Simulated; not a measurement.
## Effect of isotropic strain +2.50 % on PtSe2

Start from PtSe₂ in the CdI2 type structure (space group P-3m1, No. 164; a = 3.739 Å, c = 4.635 Å; layered; relaxed with 0.1 eV smearing).

Now apply this change: the cell is scaled by 1.0250 in all directions; the atoms relax in the strained cell.

Method: plane-wave PAW DFT at the PBEsol-D3(BJ) level (unnamed code 420 eV), no spin-orbit coupling. Γ-centred 18×18×13 mesh, Fermi–Dirac width 0.1 eV.

The volume per atom rises by 1.44 Å³ (18.70 Å³ → 20.14 Å³) and the shortest interatomic distance grows by 0.0317 Å, from 2.500 Å to 2.531 Å. The energy grows by 30 meV/atom and the pressure (mean of the normal stresses, compression positive) goes from zero to -6.1 GPa. The band gap stays zero and the largest internal atomic displacement amounts to 0.062 Å.

Final structure:

```yaml
crystal:
  lattice:
    - [3.83199, 0.00000, 0.00000]
    - [-1.91600, 3.31860, 0.00000]
    - [0.00000, 0.00000, 4.75092]
  atoms:
    - { symbol: Pt, position: [0.00000, 0.00000, 0.00000] }
    - { symbol: Se, position: [0.33333, 0.66667, 0.25895] }
    - { symbol: Se, position: [0.66667, 0.33333, 0.74105] }
```

No phonon test of stability was made. All final runs are without spin polarisation.
